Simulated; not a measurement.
# Several settings converged on TlI (Pm-3m, 2 atoms in the cell)

```
TlI
1.0
    4.25940     0.00000     0.00000
    0.00000     4.25940     0.00000
    0.00000     0.00000     4.25940
Tl I
1 1
Direct
  0.00000   0.00000   0.00000
  0.50000   0.50000   0.50000
```

Base method: LDA (PW92), default PAW files made with PBE (plane waves).

Base settings: basis.ecutwfc = 420 eV; kpoints.mp_grid.grid = 6 6 6; hamiltonian.xc = lda; hamiltonian.pseudopotentials = {kind: paw} (the program's default PAW files); scf.occupations.method = fixed.

The count of work is k-points × plane waves × bands × iterations; it is no time. Core times come from one kind of shared machine, to one figure; runs under 30 s give none.

**The force threshold of a relaxation**

On TlI (P4mm, 2 atoms in the cell): one atom moved by 0.15 angstrom.

In this ladder: relax = atoms.

The mesh stays at the base's, so the ladder's end is converged at best in this setting alone.

Only quantities that move along the ladder and can be compared are tabulated.

| relax.f_tol | free energy less the last step's (meV/atom) | largest force left (eV/Å) | relaxation steps |
|---|---|---|---|
| 0.2 eV/Å | 0.43 | 0.0275 | 4 |
| 0.1 eV/Å | 0.43 | 0.0275 | 4 |
| 0.05 eV/Å | 0.40 | 0.0195 | 5 |
| 0.03 eV/Å | 0.40 | 0.0195 | 5 |
| 0.02 eV/Å | 0.01 | 0.0039 | 5 |
| 0.01 eV/Å | 0.01 | 0.0037 | 6 |
| 0.005 eV/Å | 0.00 | 0.0012 | 7 |
| 0.002 eV/Å | 0.00 | 0.0002 | 6 |
| 0.001 eV/Å | 0.00 | 0.0001 | 6 |

Coarsest relax.f_tol that holds the largest force left within 0.01 eV/Å of the last step, with all finer ones: 0.02 eV/Å; the step before is off by 0.019 eV/Å.

Coarsest relax.f_tol that holds the free energy within 0.2 meV/atom of the last step, with all finer ones: 0.02 eV/Å; the step before is off by 0.40 meV/atom.

Two neighbours can agree and both be off: 0.2 eV/Å and 0.1 eV/Å differ by 0.00 meV/atom in the free energy, yet lie about 0.43 meV/atom from the last step.

**The size of the supercell around a displaced atom**

On TlI (Pm-3m, 2 atoms in the cell), and larger cells.

In this ladder: scf.occupations.method = fermi_dirac; scf.occupations.width = 0.05 eV.

Steps: 1 x 1 x 1 supercell, one Tl atom moved by 0.02 angstrom along z; then the same in 2 x 1 x 1, 2 x 2 x 1, 2 x 2 x 2, 3 x 2 x 2 and 3 x 3 x 2 supercells, with the mesh thinned in proportion. In the 2-atom cell the force drives the moved Tl atom further from its site and the energy falls, so at this level and lattice the cubic structure is a saddle point, not a minimum, and the relaxation above need not lead back to it.

Only quantities that move along the ladder and can be compared are tabulated.

| atoms | largest change of a force by the displacement (eV/Å) | count of work / last | core time / last (rough) |
|---|---|---|---|
| 2 | 0.0040 | 0.019 | – |
| 4 | 0.0031 | 0.056 | – |
| 8 | 0.0032 | 0.099 | – |
| 16 | 0.0085 | 0.20 | 0.1 |
| 24 | 0.0085 | 0.59 | 0.4 |
| 36 | 0.0084 | 1.0 | 1 |

Smallest size that holds the largest change of a force by the displacement within 0.001 eV/Å of the last step, with all finer ones: 16, at 0.20 of the last step's count of work and about 0.1 of the last step's time; the step before is off by 0.0051 eV/Å. The jump between 8 and 16 atoms comes as the cell is doubled along z, the direction of the displacement. No cell here is more than two units long along z, so convergence in that direction is not shown.

On the base run: the starting cell comes from a database of computed structures (which also holds hypothetical and non-ambient phases and stackings), without a prior relaxation at this level. Its lattice was rescaled by up to half a per cent.

Left out of this page: 1 run of the series stopped by limits of time or memory.

Keys are those of the program.
